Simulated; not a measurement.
Starting structure for CO on the 1x1 (101) surface of anatase TiO2 (cut with top plane O), one in a 2x1 cell, started at the site 'top O #2'.

Host crystal: anatase TiO2, with a band gap (PBE, scalar-relativistic without spin-orbit coupling).

```yaml
crystal:
  lattice:
    - [7.59752, 0.00000, 0.00000]
    - [1.89938, 5.20899, 0.00000]
    - [0.00000, 0.00000, 28.50000]
  atoms:
    - { symbol: O, position: [0.14089, 0.43645, 0.33526] }
    - { symbol: O, position: [0.64089, 0.43645, 0.33526] }
    - { symbol: Ti, position: [0.06428, 0.74287, 0.36727] }
    - { symbol: Ti, position: [0.56428, 0.74287, 0.36727] }
    - { symbol: O, position: [0.28898, 0.84409, 0.35911] }
    - { symbol: O, position: [0.78898, 0.84409, 0.35911] }
    - { symbol: O, position: [0.46828, 0.12690, 0.38395] }
    - { symbol: O, position: [0.96828, 0.12690, 0.38395] }
    - { symbol: Ti, position: [0.19890, 0.20438, 0.38398] }
    - { symbol: Ti, position: [0.69890, 0.20438, 0.38398] }
    - { symbol: O, position: [0.11103, 0.55589, 0.41952] }
    - { symbol: O, position: [0.61103, 0.55589, 0.41952] }
    - { symbol: O, position: [0.21927, 0.12291, 0.45736] }
    - { symbol: O, position: [0.71927, 0.12291, 0.45736] }
    - { symbol: Ti, position: [0.13521, 0.45918, 0.48977] }
    - { symbol: Ti, position: [0.63521, 0.45918, 0.48977] }
    - { symbol: O, position: [0.36508, 0.53967, 0.49123] }
    - { symbol: O, position: [0.86508, 0.53967, 0.49123] }
    - { symbol: O, position: [0.04246, 0.83018, 0.50877] }
    - { symbol: O, position: [0.54246, 0.83018, 0.50877] }
    - { symbol: Ti, position: [0.27233, 0.91067, 0.51023] }
    - { symbol: Ti, position: [0.77233, 0.91067, 0.51023] }
    - { symbol: O, position: [0.18826, 0.24694, 0.54264] }
    - { symbol: O, position: [0.68826, 0.24694, 0.54264] }
    - { symbol: O, position: [0.29651, 0.81396, 0.58048] }
    - { symbol: O, position: [0.79651, 0.81396, 0.58048] }
    - { symbol: Ti, position: [0.20863, 0.16547, 0.61602] }
    - { symbol: Ti, position: [0.70863, 0.16547, 0.61602] }
    - { symbol: O, position: [0.43926, 0.24295, 0.61605] }
    - { symbol: O, position: [0.93926, 0.24295, 0.61605] }
    - { symbol: O, position: [0.11856, 0.52576, 0.64089] }
    - { symbol: O, position: [0.61856, 0.52576, 0.64089] }
    - { symbol: Ti, position: [0.34325, 0.62698, 0.63273] }
    - { symbol: Ti, position: [0.84325, 0.62698, 0.63273] }
    - { symbol: O, position: [0.26665, 0.93341, 0.66474] }
    - { symbol: O, position: [0.76665, 0.93341, 0.66474] }
    - { symbol: C, position: [0.11856, 0.52576, 0.70966] }
    - { symbol: O, position: [0.11856, 0.52576, 0.75001] }
```

All values below come from PBE with D3(BJ) dispersion (plane waves to 420 eV, PAW).

Model: 38-atom slab, 9.4 Å thick at the start under the adsorbate (thin: gaps and levels are the slab's own), 3x4x1 mesh, Fermi-Dirac 0.01 eV, dipole correction, 14 atoms held, the rest relaxed; no symmetry held; no spin, no spin-orbit, no U. Held atoms (counted from 1): 1, 2, 3, 4, 5, 6, 7, 8, 9, 10, 11, 12, 13, 14.

Problem. Which atoms move most when this structure relaxes, how far, and what energy is gained?

Solution. the energy falls by 2.25 eV. At the end it is bonded to Ti. In D3-corrected PBE it is, or lies within 0.03 eV of, the lowest of the starts that converged. Moves over a fifth of the largest (Å, atoms counted from 1):

```csv
atom,Δx,Δy,Δz
O38,1.88,-0.99,0.01
C37,1.89,-0.51,0.13
```

Path of the relaxation:

| step | E − E_final (eV) | largest force component (eV/Å) |
|---|---|---|
| 1 | 2.250 | 6.439 |
| 5 | 0.363 | 0.688 |
| 9 | 0.246 | 1.189 |
| 13 | 0.083 | 0.311 |
| 18 | 0.019 | 0.057 |
| 23 | 0.003 | 0.013 |
| 27 | 0.000 | 0.007 |
| 31 | 0.000 | 0.022 |
